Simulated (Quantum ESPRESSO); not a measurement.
```
CELL_PARAMETERS angstrom
      4.06574     0.00000     0.00000
      0.00000     4.06574     0.00000
      0.00000     0.00000    26.52010
ATOMIC_POSITIONS crystal
  Na 0.00000 0.00000 0.38099
  Na 0.50000 0.50000 0.30166
  Na 0.00000 0.00000 0.53967
  Na 0.50000 0.50000 0.46033
  Na 0.00000 0.00000 0.69834
  Na 0.50000 0.50000 0.61901
```

Method of the run: PBE, SSSP 1.1.2 precision (PBE) pseudopotentials (plane waves; Quantum ESPRESSO).

The set-up and first iterations of a Quantum ESPRESSO log for the (001) slab of Na (cut from a parent of space group no. 229; 6 atoms in the cell):

```
     Message from routine setup:
     using ibrav=0 with symmetry is DISCOURAGED, use correct ibrav instead
     G-vector sticks info
     --------------------
     sticks:   dense  smooth     PW     G-vecs:    dense   smooth      PW
     Sum        1405    1405    385               259409   259409   37833

     bravais-lattice index     =            0
     lattice parameter (alat)  =       7.6831  a.u.
     unit-cell volume          =    2958.3625 (a.u.)^3
     number of atoms/cell      =            6
     number of atomic types    =            1
     number of electrons       =        54.00
     number of Kohn-Sham states=           32
     kinetic-energy cutoff     =      75.0000  Ry
     charge density cutoff     =     300.0000  Ry
     scf convergence threshold =      1.0E-10
     mixing beta               =       0.3000
     number of iterations used =            8  local-TF  mixing
     Exchange-correlation= PBE
   [... lines left out ...]

   Cartesian axes

     site n.     atom                  positions (alat units)
         1        Na     tau(   1) = (   0.0000000   0.0000000   2.4851550  )
         2        Na     tau(   2) = (   0.5000000   0.5000000   1.9676606  )
         3        Na     tau(   3) = (   0.0000000   0.0000000   3.5201698  )
         4        Na     tau(   4) = (   0.5000000   0.5000000   3.0026755  )
         5        Na     tau(   5) = (   0.0000000   0.0000000   4.5551586  )
         6        Na     tau(   6) = (   0.5000000   0.5000000   4.0376642  )

     number of k points=     6  Gaussian smearing, width (Ry)=  0.0200
                       cart. coord. in units 2pi/alat
        k(    1) = (   0.0000000   0.0000000   0.0000000), wk =   0.0800000
        k(    2) = (   0.0000000   0.2000000   0.0000000), wk =   0.3200000
        k(    3) = (   0.0000000   0.4000000   0.0000000), wk =   0.3200000
        k(    4) = (   0.2000000   0.2000000   0.0000000), wk =   0.3200000
        k(    5) = (   0.2000000   0.4000000   0.0000000), wk =   0.6400000
        k(    6) = (   0.4000000   0.4000000   0.0000000), wk =   0.3200000

     Dense  grid:   259409 G-vectors     FFT dimensions: (  48,  48, 288)

     Initial potential from superposition of free atoms

     starting charge      53.9624, renormalised to      54.0000

     negative rho (up, down):  2.401E-05 0.000E+00
     Self-consistent Calculation

     iteration #  1     ecut=    75.00 Ry     beta= 0.30

     Threshold (ethr) on eigenvalues was too large:
     Diagonalizing with lowered threshold

     total energy              =    -511.16085329 Ry
     estimated scf accuracy    <       0.17365281 Ry

     iteration #  2     ecut=    75.00 Ry     beta= 0.30

     total energy              =    -511.14084546 Ry
     estimated scf accuracy    <       0.11783753 Ry

     iteration #  3     ecut=    75.00 Ry     beta= 0.30

     total energy              =    -511.14876209 Ry
     estimated scf accuracy    <       0.00560928 Ry
```

Problem. How does the run end?

Solution. The run converged in 25 iterations. Its thresholds were met; that alone does not show that basis and mesh suffice. Warnings to mind: c_bands:  1 eigenvalues not converged. It ends on: free energy E − TS -6954.5264 eV; Fermi level (on the code's own zero) -0.31 eV; pressure averaged over the cell with its vacuum 0.04 GPa; largest force (vector length) 0.107 eV/Å. The log goes on:

```
   [... 20 blocks of this kind left out ...]

     iteration # 24     ecut=    75.00 Ry     beta= 0.30

     total energy              =    -511.14826334 Ry
     estimated scf accuracy    <          1.7E-10 Ry

     iteration # 25     ecut=    75.00 Ry     beta= 0.30
     End of self-consistent calculation

     the Fermi energy is    -0.3063 ev

!    total energy              =    -511.14826337 Ry
     estimated scf accuracy    <          1.1E-11 Ry
     smearing contrib. (-TS)   =      -0.00961639 Ry
     internal energy E=F+TS    =    -511.13864698 Ry

     convergence has been achieved in  25 iterations

     Forces acting on atoms (cartesian axes, Ry/au):

     atom    1 type  1   force =     0.00000000    0.00000000   -0.00006042
     atom    2 type  1   force =     0.00000000    0.00000000   -0.00417627
     atom    3 type  1   force =     0.00000000    0.00000000   -0.00144565
     atom    4 type  1   force =     0.00000000    0.00000000    0.00144565
     atom    5 type  1   force =     0.00000000    0.00000000    0.00417627
     atom    6 type  1   force =     0.00000000    0.00000000    0.00006042

     Total force =     0.006251     Total SCF correction =     0.000010

          total   stress  (Ry/bohr**3)                   (kbar)     P=        0.41
  -0.00000685   0.00000000   0.00000000           -1.01        0.00        0.00
   0.00000000  -0.00000685   0.00000000            0.00       -1.01        0.00
   0.00000000   0.00000000   0.00002198            0.00        0.00        3.23

   JOB DONE.
```

For comparison: a first run was changed to give this one (lattice scaled in the plane by 0.98), and from it to this one the free energy goes down by 2.0 meV/atom and the largest force goes from 0.069 to 0.107 eV/Å.

The starting cell comes from a database of computed structures (which also holds hypothetical and non-ambient phases and stackings), without a prior relaxation at this level. The slab is cut from that crystal, and its faces are unrelaxed. Its lattice was rescaled in the plane by a random factor within 2.5 % of one. For this run, on top of that: lattice scaled in the plane by 0.98.

The run was DFT, PBE, plane waves, SSSP 1.1.2 precision (PBE) pseudopotentials. Main settings of its input:

- ecutwfc = 75 Ry
- occupations = smearing
- smearing = gaussian
- degauss = 0.019992 Ry
- mixing_mode = local-TF
- potentials = {Na: Na_ONCV_PBE-1.0.oncvpsp.upf}
- K_POINTS = automatic 5 5 1 0 0 0
- conv_thr = 1e-10 Ry
- mixing_beta = 0.3
